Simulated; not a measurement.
Functionals compared on OH on the 1x1 (101) surface of tetragonal ZrO2 (a metastable polymorph) (cut with top plane O), one in a 2x1 cell, started at the site 'over O at depth 1.5 Å', in the program (plane waves, PAW). The structure was relaxed with PBE; the other rows are single points on it, each with its references at the same level. Cutoff 420 eV (500 eV for r2SCAN). The points keep PBE's geometry, so the relaxation of a polaron and the settling of charge on one site are left out.

Host crystal: tetragonal ZrO2, with a band gap (PBE, scalar-relativistic without spin-orbit coupling).

Set-up: 38 atoms, 7.6 Å thick at the start under the adsorbate (thin: gaps and levels are the slab's own); mesh 3x3x1; 0.01 eV smearing; dipole correction on; 16 atoms held, the rest relaxed; no symmetry held; spin-polarised, ending with about 1.0 μB a cell; orders that need a larger cell were not tried, no spin-orbit, no U, no dispersion correction. At the end its O is bonded to Zr (2.08 Å) and also lies only 2.31 Å from a host O, far closer than two closed-shell oxide ions would sit: the cell holds an unpaired electron (a hole on oxygen). All three functionals are semilocal, and their self-interaction error tends to make holes shared between O atoms too stable, so the adsorption energies may be too low. In PBE it is, or lies within 0.03 eV of, the lowest of the starts that converged. These notes are the PBE run's. RPBE: The program's check for a lower electronic state was not made. r2SCAN: The program's check for a lower electronic state was not made. Adsorption energies are against H2O(g) − ½ H2(g). A negative adsorption energy means that the adsorbate is more stable on the surface than in its reference.

```json
[
 {"functional": "PBE", "adsorption energy (eV)": "1.42", "magnetic moment of the cell (μB)": "1.00", "rough cost of the single point": "–"},
 {"functional": "RPBE", "adsorption energy (eV)": "[?]", "magnetic moment of the cell (μB)": "1.00", "rough cost of the single point": "roughly 4 core-minutes"},
 {"functional": "r2SCAN", "adsorption energy (eV)": "1.27", "magnetic moment of the cell (μB)": "1.00", "rough cost of the single point": "roughly 6 core-minutes"}
]
```

### Question
Complete the blanks.

### Answer

- RPBE, adsorption energy (eV): 1.54

The program is a first-principles code.
